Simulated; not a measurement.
Start of a relaxation of (InP)7/(HgS)7 zinc blende (110) superlattice on Ge (HgS held in this type, which need not be the stable form) (the substrate's cell is 0.3 % off cubic on its mesh, so the two in-plane strains differ):

```xyz
28
Lattice="4.0776 0.0000 0.0000 0.0000 5.7506 0.0000 0.0000 0.0000 30.4390" Properties=species:S:1:pos:R:3 pbc="T T T"
In     0.0000     0.0000     0.0000
P      2.0388     1.4377     0.0000
In     2.0388     2.8753     2.1592
P      0.0000     4.3130     2.1592
In     0.0000     0.0000     4.3183
P      2.0388     1.4377     4.3183
In     2.0388     2.8753     6.4775
P      0.0000     4.3130     6.4775
In     0.0000     0.0000     8.6367
P      2.0388     1.4377     8.6367
In     2.0388     2.8753    10.7959
P      0.0000     4.3130    10.7959
In     0.0000     0.0000    12.9550
P      2.0388     1.4377    12.9550
Hg     2.0388     2.8753    15.1292
S      0.0000     4.3130    15.1292
Hg     0.0000     0.0000    17.3185
S      2.0388     1.4377    17.3185
Hg     2.0388     2.8753    19.5078
S      0.0000     4.3130    19.5078
Hg     0.0000     0.0000    21.6970
S      2.0388     1.4377    21.6970
Hg     2.0388     2.8753    23.8863
S      0.0000     4.3130    23.8863
Hg     0.0000     0.0000    26.0755
S      2.0388     1.4377    26.0755
Hg     2.0388     2.8753    28.2648
S      0.0000     4.3130    28.2648
```

All values below come from PBE (plane waves to 420 eV, PAW). Scalar-relativistic, without spin–orbit coupling. Its k-point mesh 8×6×1, Fermi–Dirac width 0.01 eV.

Held fixed: cell quantities a, b, angles; free forces relaxed under 0.02 eV/Å.

Q: What does it relax into, and how much energy is released?

A: The energy falls by 0.455 eV, and the end has space group Pmm2, which the start had and the run cannot lower.

```xyz
28
Lattice="4.0776 0.0000 0.0000 0.0000 5.7506 0.0000 0.0000 0.0000 30.5108" Properties=species:S:1:pos:R:3 pbc="T T T"
In     0.0000    -0.1023    -0.0005
P      2.0388     1.3771     0.0246
In     2.0388     2.7343     2.1805
P      0.0000     4.2376     2.1500
In     0.0000    -0.1429     4.3208
P      2.0388     1.3595     4.3381
In     2.0388     2.7371     6.4928
P      0.0000     4.2400     6.4928
In     0.0000    -0.1429     8.6648
P      2.0388     1.3595     8.6474
In     2.0388     2.7343    10.8051
P      0.0000     4.2376    10.8356
In     0.0000    -0.1023    12.9861
P      2.0388     1.3771    12.9609
Hg     2.0388     2.7774    14.9955
S      0.0000     4.4177    15.1928
Hg     0.0000     0.1047    17.3698
S      2.0388     1.6458    17.3360
Hg     2.0388     2.9449    19.5476
S      0.0000     4.4999    19.5486
Hg     0.0000     0.0694    21.7482
S      2.0388     1.6278    21.7482
Hg     2.0388     2.9449    23.9487
S      0.0000     4.4999    23.9477
Hg     0.0000     0.1047    26.1265
S      2.0388     1.6458    26.1603
Hg     2.0388     2.7774    28.5008
S      0.0000     4.4177    28.3035
```
